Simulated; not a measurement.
A computed series for ZnSiP2: response to strain

Start from ZnSiP₂ in the chalcopyrite structure (space group I-42d, No. 122; a = 5.353 Å, c = 10.445 Å).

Strains are applied to the cell and any free atomic positions relax.

All numbers come from PBEsol, PAW, 420 eV (no SOC).

| isotropic strain (%) | band gap (eV) |
|---|---|
| 0 | 1.16 |
| 0.75 | ? |
| 1.5 | 1.27 |
| 2.25 | 1.32 |
| 3 | 1.36 |

Q: Fit E_g = E₀ + Dε (ε in %) to the rows shown and predict the withheld row.

A: Least squares on the printed values gives E₀ = 1.16 eV, D = 67.4 meV per % of strain (largest residual 0.01 eV); this predicts 1.21 eV, and the run gives 1.21 eV, in agreement.

No phonon test of stability was made.
